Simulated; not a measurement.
Input:

```
CELL_PARAMETERS angstrom
      3.92299     0.00000     0.00000
      0.00000     3.92299     0.00000
      0.00000     0.00000     3.92299
ATOMIC_POSITIONS crystal
  Dy 0.00000 0.00000 0.00000
  Sc 0.50000 0.50000 0.50000
  O  0.00000 0.50000 0.50000
  O  0.50000 0.50000 0.00000
  O  0.50000 0.00000 0.50000
```

Spin-polarised, with starting moments of sign Dy+ Sc0 O0 O0 O0.

Method: PBEsol (plane waves to 420 eV, PAW, scalar-relativistic without spin-orbit coupling). k-mesh 12×12×12 (Γ-centred); smearing 0.05 eV (Fermi–Dirac).

Task: Predict the band gap and largest site moment.

Result: 
```json
{
 "band_gap": "zero",
 "largest_site_moment": "4.8 μB"
}
```

The state of the f shell was not checked for lower solutions. The cell is a hypothetical ideal cubic perovskite, relaxed at 7 GPa with its symmetry held; real DyScO3 is orthorhombic, with tilted octahedra. No Hubbard U is applied, and the spin state is the run's own (DyScO3 ferromagnetic); the real compound is a wide-gap insulator. The zero gap is a failure of plain PBEsol, which leaves partly filled 4f bands at the Fermi level.

The program is a first-principles code.
